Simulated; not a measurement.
The reference is Bi2Te3 in the Bi2Te3 type structure (space group R-3m, No. 166; a = 4.387 Å, c = 30.286 Å (hexagonal axes)).

The other end (x = 1) is Bi$_{2}$Se$_{3}$ (space group R-3m, No. 166): 28.21 Å³/atom, gap 0.16 eV.

Method: Kohn–Sham DFT with the PBE-D3(BJ) functional, run with PAW and 420 eV plane waves, spin-orbit coupling left out.

Before the change:

Band gap: 0.26 eV
Volume per atom: 33.65 Å³

Modification: Se replaces 33.3 % of the Te, ordered in a cell of 10 atoms (starting symmetry Pm) and fully relaxed.

Tabulated Pauling electronegativity and covalent radius: Te 2.10, 1.38 Å; Se 2.55, 1.20 Å.

Starting cell:

```yaml
crystal:
  lattice:
    - [-2.15340, 3.72980, 0.00000]
    - [-6.46020, -3.72980, 0.00000]
    - [2.15340, 1.24327, 9.91045]
  atoms:
    - { symbol: Bi, position: [0.00000, 0.40015, 0.20044] }
    - { symbol: Bi, position: [0.50000, 0.90015, 0.20044] }
    - { symbol: Bi, position: [0.00000, 0.59985, 0.79956] }
    - { symbol: Bi, position: [0.50000, 0.09985, 0.79956] }
    - { symbol: Se, position: [0.00000, 0.00000, 0.00000] }
    - { symbol: Te, position: [0.50000, 0.50000, 0.00000] }
    - { symbol: Te, position: [0.00000, 0.20935, 0.62804] }
    - { symbol: Te, position: [0.50000, 0.70935, 0.62804] }
    - { symbol: Te, position: [0.00000, 0.79065, 0.37196] }
    - { symbol: Se, position: [0.50000, 0.29065, 0.37196] }
```

Question: Predict the new band gap.

Answer: The band gap drops by 0.06 eV, from 0.26 eV to 0.20 eV.

Question: What does the calculation give for the volume per atom after the change?

Answer: The volume per atom decreases by 1.847 Å³ (33.65 Å³ → 31.81 Å³).

These are small ordered cells, not random alloys; other orderings at the same x differ. The cell here is hypothetical: half of its Se sits in an outer layer of the quintuple layer, whereas real Bi2Te2Se has its Se in the central layer. Spin-orbit coupling, left out here, inverts the band edges at Γ in real Bi2Te3, Bi2Se3 and Bi2Te2Se, so neither the size of these gaps nor their trend carries over to the real materials. Whether these cells are dynamically stable was not tested.
